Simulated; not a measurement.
Worked calculations on one periodic cell of amorphous germanium telluride (Ge₃₀Te₃₀): Ge30Te30, 60 atoms, volume 1723.6 Å³, made by a melt-quench on the CHGNet potential and relaxed with DFT. It is a model cell: composition and starting density were chosen by hand, and all elements were melted together. Level of theory: PBE-D3(BJ), scalar-relativistic without spin-orbit coupling, PAW (unnamed code default set, large-core Te) (plane waves to 420 eV). Sampling: a 2×2×2 Γ-centred mesh; Fermi-Dirac width 0.05 eV; no spin polarisation. Its volume was relaxed, its shape was held as a cube, and it stands at a mean pressure of 0.1 GPa with stress components up to 0.4 GPa; the relaxation ran on one k-point at (1/4, 1/4, 1/4). Its density went from a set 5.81 to 5.79 g/cm³. The cell is small and was quenched far faster than a real film, so it is one sample of the glass.

Total energies at the same level (extrapolated to zero smearing): the glass cell -277218.985 eV at 0.1 GPa; rhombohedral GeTe, relaxed, -9240.9679 eV for 2 atoms.

### Question
How much energy would crystallisation to that phase release at 0 K?

### Answer
Per atom: -277218.985/60 − (-9240.9679/2) = -4620.3164 − (-4620.4839) = +0.1675 eV. A formula unit has 2 atoms, so this is 2 × 0.1675 = 0.335 eV, or 32 kJ/mol (1 eV = 96.485 kJ/mol). Read it as an upper bound for a slowly cooled glass; no measured value is set beside it.

Cut-offs for bonds: Ge-Ge 2.85 Å, Ge-Te 3.08 Å, Te-Te 3.31 Å. Counted neighbours: Ge: 14 with 3, 13 with 4, 3 with 5; Te: 6 with 2, 19 with 3, 5 with 4.

### Question
Set the mean coordination against the 8 − N rule, and count mechanical constraints (r/2 for stretching, 2r − 3 for bending at each atom with r ≥ 2) against the 3 degrees of freedom.

### Answer
The rule gives (30 × 4 + 30 × 2)/60 = 3.00; the cell has 198/60 = 3.30. Summing the constraints over the counted atoms gives 315.0/60 = 5.25 per atom, so by this count the network is rigid and over-constrained. The count takes every angle as intact, which overstates rigidity where angles are soft (at over-coordinated atoms).

The cell was scaled and its atoms relaxed again at each volume (one k-point at (1/4, 1/4, 1/4)): 1671.9 Å³, 0.87 GPa; 1723.6 Å³, 0.01 GPa; 1775.3 Å³, -0.28 GPa.

### Question
Estimate the bulk modulus over this range from B = −dP/d ln V.

### Answer
Between the ends: −(-0.28 − 0.87) / ln(1775.3/1671.9) = 19 GPa, a mean over the range at 0 K with the atoms relaxed. It is not a purely elastic value: on expansion the energy fell from -277219.43 to -277219.48 eV although the pressure turned negative, where elastic stretching would raise it. The network therefore rearranged into a lower minimum, which also relieved part of the tension.
